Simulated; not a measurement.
We consider rutile ZnF2, described by PBE-D4 (plane waves, PAW).

Settings: plane-wave cutoff 520 eV, 8×8×12 k mesh (along the axes of the cell as run), Fermi–Dirac smearing 0.01 eV, scalar-relativistic PAW data made under PBE.

Cell (relaxed at this level):

```
CELL_PARAMETERS angstrom
      4.75968     0.00000     0.00000
      0.00000     4.75968     0.00000
      0.00000     0.00000     3.16943
ATOMIC_POSITIONS crystal
  Zn 0.00000 0.00000 0.00000
  Zn 0.50000 0.50000 0.50000
  F  0.30366 0.30366 0.00000
  F  0.80366 0.19634 0.50000
  F  0.19634 0.80366 0.50000
  F  0.69634 0.69634 0.00000
```

**Question.** Estimate the bulk modulus, band gap and pressure derivative B′ of the bulk modulus that the calculation returns.

**Answer.** 
* **bulk modulus**: 101 GPa
* **band gap**: 3.53 eV (direct)
* **pressure derivative B′ of the bulk modulus**: 5.6

Measured, for comparison: band gap 7.5 ± 0.5 eV (temperature not stated, midpoint of the printed range; as tabulated in Kurzydłowski et al. (2020), arXiv:1912.01850). Computed (rounded) less measured: band gap not scored (a reference that its source doubts or gives as a wide range).

Note: the bulk modulus comes from volumes at which shape and atoms were relaxed.

Computed values are for the static lattice.
